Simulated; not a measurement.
The parent structure is LiH in the rock salt structure (space group Fm-3m, No. 225; a = 4.0054 Å). Axes: x, y, z lie along the cube axes.

Calculations: DFT with r2SCAN, PAW potentials and a 500 eV plane-wave cutoff, without spin-orbit coupling.

A first run, uniaxial strain ε_yy = −0.84 %, gives secant values C11 ≈ 87 GPa and C12 ≈ 13 GPa from its stress. A second run applies biaxial strain +1.90 %, plane normal [001], relaxed out of plane.

### Question
What does linear elasticity predict for −ε⊥/ε∥ in the second run, and what does the run give?

### Answer
Linear elasticity: 2 C12/C11 = 0.30. The run gives 0.31; any difference comes from nonlinear terms at these strains and numerical noise.

Whether these cells are dynamically stable was not tested.
